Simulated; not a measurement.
An input (Kohn–Sham DFT with the r2SCAN functional, run with PAW and 500 eV plane waves, without spin-orbit coupling):

Input:
```yaml
crystal:
  lattice:
    - [0, 2.2244603013, 2.2311537626]
    - [2.2311537626, 0, 2.2311537626]
    - [2.2311537626, 2.2244603013, 0]
  atoms:
    - { symbol: C, position: [0, 0, 0] }
    - { symbol: Ta, position: [0.5, 0.5, 0.5] }
basis: { ecutwfc: 500, ecutrho_ratio: 4, xc_grid: 4, fft_grid_basis: typed }
kpoints: { mp_grid: { grid: [18, 18, 18] } }
hamiltonian:
  xc: r2scan
  dispersion: none
  pseudopotentials: { kind: paw }
scf: { occupations: { method: fermi_dirac, width: 0.05 }, convergence: { dr2_threshold: 0.0000000002 } }
relax: { f_tol: 0.005, max_steps: 50 }
output: { forces: true, stress: true }
checkpoint: { write: state.ck, write_every: 1000 }
```

**Question.** Which symmetry and how many k-points will the program report, and about how many plane waves at Γ?

**Answer.** Space group I4/mmm (ITA 139) with 16 operations, k-points 480 of 5832, and 537 plane waves at Γ.

**Question.** And the final pressure?

**Answer.** 1.03 GPa (compression positive).

The cells carry an imposed strain or load. Whether these cells are dynamically stable was not tested. All final runs are without spin polarisation. The cell was made from TaC in the rock salt structure (space group Fm-3m, No. 225) by this change: uniaxial strain ε_yy = −0.30 %.
